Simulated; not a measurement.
A worked fit of the energy against the cutoff, with one run withheld: P (Cm, 4 atoms in the cell)

```xyz
4
Lattice="1.6467 -5.2138 0.0000 1.6467 5.2138 0.0000 0.0000 0.0000 4.3581" Properties=species:S:1:pos:R:3 pbc="T T T"
P      1.6467     4.1533     4.0568
P      1.6467     1.0605     1.8278
P      1.6467    -1.0605     2.5303
P      1.6467    -4.1533     0.3513
```

Level of theory: PBE (plane waves, PAW).

Base settings: basis.ecutwfc = 420 eV; kpoints.mp_grid.grid = 8 8 6; hamiltonian.xc = pbe; hamiltonian.pseudopotentials = {kind: paw} (the program's default PAW files); scf.occupations.method = fermi_dirac; scf.occupations.width = 0.05 eV.

The last step of the ladder, which sets the zero, is basis.ecutwfc = 1010 eV.

The starting cell has typed, rounded lattice constants, without a prior relaxation at this level. Its lattice was rescaled by up to half a per cent. One atom was moved a little off its site on purpose.

An empirical form for the window shown: the miss falls exponentially with the largest wave vector, which goes as √cutoff: ln(ΔF) = a + b·√cutoff.

| basis.ecutwfc | √cutoff (√eV) | F less the last step's (meV/atom) | ln of it |
|---|---|---|---|
| 190 eV | 13.784 | 721.67 | 6.582 |
| 210 eV | 14.491 | 462.39 | 6.136 |
| 230 eV | 15.166 | ? | ? |
| 250 eV | 15.811 | 175.44 | 5.167 |
| 295 eV | 17.176 | 49.29 | 3.898 |

Fit the line to the 4 rows given and predict the withheld one.

Means: x̄ = 15.316, ȳ = 5.4457. Σ(x − x̄)(y − ȳ) = -5.327 and Σ(x − x̄)² = 6.732, so b = -0.7913 and a = ȳ − b·x̄ = 17.565; ΔF halves for each 0.88 in √cutoff. The largest residual of the fitted rows is 0.11. At x = 15.166 the line gives 5.564, that is 261 meV/atom. The run gave 289.05 meV/atom, a miss of 28.05 meV/atom (10 %). The table is a window of a longer ladder. The rows were chosen because the form fits them, the withheld one included, so this shows the method and is no test of the form.

Left out of this page: 10 runs of the series outside the window shown, repeating another row's setting, or not comparable.

Keys are those of the program.
